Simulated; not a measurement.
Consider GaN in the zinc blende structure (space group F-43m, No. 216; a = 4.498 Å). Axes: x, y, z lie along the cube axes.

Calculations: PBEsol, PAW, 420 eV (spin-orbit coupling left out).

A first run, uniaxial strain ε_zz = +0.65 %, gives secant values C11 ≈ 270 GPa and C12 ≈ 140 GPa from its stress. A second run applies uniaxial stress, 5 GPa tension along x.

**Question.** What does linear elasticity predict for Young's modulus in the second run, and what does the run give?

**Answer.** Linear elasticity: (C11 − C12)(C11 + 2 C12)/(C11 + C12) = 170 GPa. The run gives 180 GPa; any difference comes from nonlinear terms at these strains and numerical noise.

Stability under load was not tested beyond the relaxation. This is not the structure that GaN has at room temperature and ambient pressure.
